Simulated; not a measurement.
System: MgSe (P6₃mc, No. 186, 4 atoms in the cell; start mp-1018040; a measured phase of this formula has another space group). Method: PBE0 (plane waves, PAW).

Run with plane-wave cutoff 460 eV, 9×9×4 k mesh (along the axes of the cell as run), Fermi–Dirac smearing 0.01 eV, scalar-relativistic PAW data made under PBE.

Cell (relaxed with PBEsol):

```
MgSe
1.0
    4.21934     0.00000     0.00000
   -2.10967     3.65406     0.00000
    0.00000     0.00000     6.78460
Mg Se
2 2
Direct
  0.66667   0.33333   0.49766
  0.33333   0.66667   0.99766
  0.66667   0.33333   0.87734
  0.33333   0.66667   0.37734
```

**Question.** Give the computed band gap.

**Answer.** 
band gap: 4.29 eV (on the SCF k mesh)

Note: cell and atoms aren't relaxed at this level (pressure 0.4 GPa).

Spin–orbit coupling is not included.

Computed values are for the static lattice.

It cost about 3 core-minutes (a rough figure) of CPU time.

A start named mp-… is a Materials Project structure, which need not be a measured phase.
